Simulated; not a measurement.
# Molecular dynamics of TiC, 1000 K

System: TiC (rock salt; ideal stoichiometry), cell Ti32C32, with the crystal as the starting point [in the run: it stayed crystalline; mean temperature 977 K (target 1000 K); density 4.75 g/cm³, volume +3 % from the start crystal's; mean pressure -0.6 GPa against a target of 0].

The numbers are results of PBE (plane waves, PAW), not measurements.

```json
{
 "number_of_atoms": "64",
 "time_step": "1.5 fs; target pressure 0 GPa",
 "sampled_time": "2.7 ps (NVE); in preparation the cell's shape was held",
 "plane_wave_cutoff": "420 eV",
 "k-points": "one point, (1/4, 1/4, 1/4)",
 "Fermi-Dirac width": "0.086 eV",
 "spin": "not polarised; no spin-orbit coupling"
}
```

```yaml
mean_temperature: 977 K
mean_pressure: -0.61 ± 0.02 GPa
volume_per_atom: 10.5 Å³
density: 4.75 g/cm³
first peak of g(C-C): 3.09 Å, height 7.7
first peak of g(C-Ti): 2.17 Å, height 7.6
first minimum of g(C-Ti): near 3.0 Å (within a stretch where g is nil)
first peak of g(Ti-Ti): 3.09 Å, height 7.3
coordination of C (bonds up to C-Ti 2.98 Å): 6.00 (6-fold 100 %)
coordination of Ti (bonds up to C-Ti 2.98 Å): 6.00 (6-fold 100 %)
Ti-C-Ti angle: mean 107°, spread 34°, most frequent near 88°
C-Ti-C angle: mean 107°, spread 34°, most frequent near 88°
state: no diffusion is seen within 2.7 ps, and the crystal keeps its order
mean vibrational (phonon) frequency: 12.4 THz
list of vibrational (phonon) peaks (above a quarter of the tallest; of peaks within two resolution widths the taller alone): 6.3, 7.9, 11.2, 12.8, 16.9, 19.7 THz (resolution 0.8 THz)
```

Preparation at the same level, by Langevin dynamics: warm 0.06 ps, from 2000 K down to 1000 K; settle 0.77 ps at 1000 K, volume free; hold 0.14 ps at 1000 K. The single k-point off the zone centre breaks the cell's symmetry and adds a spurious shear stress. The cell wasn't fully relaxed to the target pressure: the run's mean is -0.6 GPa. A crystal that survives a few picoseconds in a small periodic cell needn't be the stable phase at this temperature. On the run's last frame a denser k-mesh moved the forces by 0.132 eV/Å rms, the static pressure by -0.25 GPa and the free energy by -13 meV/atom, which is about how far such values are converged. Warnings of the run: stress scf threshold loose, symmetry auto disabled.

The run lasts picoseconds, in a cell of about a nanometre.
